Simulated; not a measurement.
The parent structure is CsSnI3 in the cubic perovskite structure (space group Pm-3m, No. 221; a = 6.271 Å). Axes: x, y, z lie along the cube axes.

All numbers come from PBE/PAW, without spin-orbit coupling.

Strains are applied to the cell and any free atomic positions relax; under biaxial strain the out-of-plane vector relaxes too; under stress the whole cell relaxes.

One change was made to it. Results:

| quantity | base | after |
|---|---|---|
| energy relative to the base (free energy F) | 0 meV/atom | +58 meV/atom |
| band gap | 0.45 eV | zero |
| shortest interatomic distance | 3.136 Å | 2.869 Å |

Question: Which change produced these results?
A) biaxial strain +1.51 %, plane normal [001], relaxed out of plane
B) uniaxial stress, 5 GPa compression along z
C) strain tensor (xx, yy, zz, yz, xz, xy) = (−0.91, −1.63, +2.14, −0.86, +1.06, −0.98) %
D) uniaxial strain ε_xx = +5.48 %
E) uniaxial strain ε_yy = +2.74 %

Answer: B, uniaxial stress, 5 GPa compression along z. For comparison, the band gap in the other runs: uniaxial strain ε_xx = +5.48 % gives 0.45 eV; uniaxial strain ε_yy = +2.74 % gives 0.45 eV; biaxial strain +1.51 %, plane normal [001], relaxed out of plane gives 0.53 eV; strain tensor (xx, yy, zz, yz, xz, xy) = (−0.91, −1.63, +2.14, −0.86, +1.06, −0.98) % gives 0.28 eV.

With I present, leaving out spin-orbit coupling can change the band edges. Stability under load was not tested beyond the relaxation. All final runs are without spin polarisation. Many cubic perovskites are stable only at high temperature; tilts and polar distortions were not tested. The zero or small gap of CsSnI3 under uniaxial stress, 5 GPa compression along z and CsSnI3 under strain tensor (xx, yy, zz, yz, xz, xy) = (−0.91, −1.63, +2.14, −0.86, +1.06, −0.98) % can change with the level of theory.
